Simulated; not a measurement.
Input for La 8H (hchhhhhc) (a stacking that need not occur in nature):

Input:
```yaml
crystal:
  lattice:
    - [3.740594878, -0.00000003, 0.000000019]
    - [-1.870297415, 3.239450205, -0.000000026]
    - [0.000000122, -0.000000122, 24.43346362]
  atoms:
    - { symbol: La, position: [0.0, 0.0, 0.0] }
    - { symbol: La, position: [0.6666667, 1.3333333, 0.125] }
    - { symbol: La, position: [0.3333333, 0.6666667, 0.25] }
    - { symbol: La, position: [0.6666667, 1.3333333, 0.375] }
    - { symbol: La, position: [0.3333333, 0.6666667, 0.5] }
    - { symbol: La, position: [0.6666667, 1.3333333, 0.625] }
    - { symbol: La, position: [0.3333333, 0.6666667, 0.75] }
    - { symbol: La, position: [0.6666667, 1.3333333, 0.875] }
basis:
  ecutwfc: 420
  ecutrho_ratio: 4
  xc_grid: 2
kpoints:
  mp_grid: { grid: [27, 27, 6] }
hamiltonian:
  xc: pbe
  dispersion: none
  pseudopotentials: { kind: paw }
scf:
  n_extra_bands: 19
  occupations: { method: fermi_dirac, width: 0.1 }
output:
  forces: true
  stress: true
relax:
  f_tol: 0.01
  max_steps: 60
  cell: { stress_tol: 0.03 }
```

Method: PBE (plane waves to 420 eV, PAW). Spin–orbit coupling is left out. Its k-point mesh 27×27×6, Fermi–Dirac width 0.1 eV.

**Question.** What does the end of the output print (band table and long remarks left out, numbers rounded to eight decimals)?

**Answer.** 
```
SCF converged after 6 iterations
Free energy (F): -50000.890956 eV
Harris-Foulkes:  -50000.890956 eV  (|F-HF|=1.46e-11)
Internal energy: -50000.410477 eV  (E = F + TS)
E sigma→0 (E₀):  -50000.650717 eV
Entropy (-TS):   -0.480479 eV (-60.060 meV/atom)
Fermi energy:    10.884453 eV
--- Per-component energies (eV) ---
  E_band       = -374.664121
  E_kinetic    = 1541.710700
  E_local      = -2706.823166  (includes V_loc(G=0)·N_el)
  E_nonlocal   = 757.573364
  E_hartree    = 856.896101
  E_xc         = -1113.022348
  E_vxc        = -1178.410879  (∫ρ·V_xc dr)
  E_paw        = -43326.818018  (= ΣΔE_a)
  E_vpaw       = -502.506403  (= ΣTr[D̂ρ^β])
  E_aug_tail   = -0.000001  (compensation charges beyond the density's cutoff)
  E_ewald      = -6009.927108
  E_smearing   = -0.480479  (= −TS)
  E_closure    = 0.000000  (closes the sum)
  Σ components = -50000.890956   (vs F -50000.890956, Δ=0.00e0)
--- Forces (eV/Å), atoms counted from 1 ---
  atom   1  La    0.00000000     0.00000000     0.00000000
  atom   2  La     0.00000000    0.00000000    -0.00014516
  atom   3  La    0.00000000     0.00000000     0.00215617
  atom   4  La     0.00000000    0.00000000    -0.00030691
  atom   5  La     0.00000000     0.00000000    0.00000000
  atom   6  La    0.00000000     0.00000000     0.00030691
  atom   7  La     0.00000000    0.00000000    -0.00215617
  atom   8  La    0.00000000     0.00000000     0.00014516
  max |Σ_I F_I| component: 3.60e-17 eV/Å
--- Stress (GPa, compression-positive) ---
        0.007157       0.000000       0.000000
        0.000000       0.007157      0.000000
        0.000000      0.000000      -0.019332
  P = ⅓ Tr σ = -0.0017 GPa (-0.017 kbar)
--- Relaxed structure (3 steps of the walk, 3 accepted, 1 SCFs on fresh bases) ---
  F+E_penalty+E_count = -50000.89095618 eV   max|allowed force component| = 2.156e-3 eV/Å   (the final SCF, on the basis selected at the relaxed cell)
  cell:  # Å, volume = 300.2799 Å³
    - [3.77075976, -2.90891100e-8, 0.0]
    - [-1.88537986, 3.26557376, 0.0]
    - [-1.05168672e-9, 1.22300976e-9, 24.38584975]
  atoms:
    - { symbol: La, position: [0.0, 0.0, 0.0] }
    - { symbol: La, position: [0.66666667, 1.33333333, 0.12410584] }
    - { symbol: La, position: [0.33333333, 0.66666667, 0.24803553] }
    - { symbol: La, position: [0.66666667, 1.33333333, 0.37408178] }
    - { symbol: La, position: [0.33333333, 0.66666667, 0.50000000] }
    - { symbol: La, position: [0.66666667, 1.33333333, 0.62591822] }
    - { symbol: La, position: [0.33333333, 0.66666667, 0.75196447] }
    - { symbol: La, position: [0.66666667, 1.33333333, 0.87589416] }
```

Cost: roughly 30 core-minutes.
